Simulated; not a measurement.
# Number of neighbours of metal in related cells

A. MgF2 (rutile, P4₂/mnm)
B. CaF2 (fluorite, Fm-3m)

Plane-wave PAW calculations with the program, its PAW set soft_1. Each column's cells are at rest at that level. Cells are local rest points, mostly with their start's symmetry. Atoms count as bonded under 1.18 times the sum of their covalent radii (1.35 for H and a metal); two metal atoms count in their first shell alone, and not where both have two or more other neighbours (but for close pairs of Ga, In, Hg or Tl). Mixed cases give the mean and the count of atoms with each number.

```json
[
 {"system": "A", "PBE": "6", "r2SCAN (own geometry)": "6"},
 {"system": "B", "PBE": "8", "r2SCAN (own geometry)": "8"}
]
```

With PBE the value of B exceeds that of A by 2. With r2SCAN (own geometry) the value of B exceeds that of A by 2.
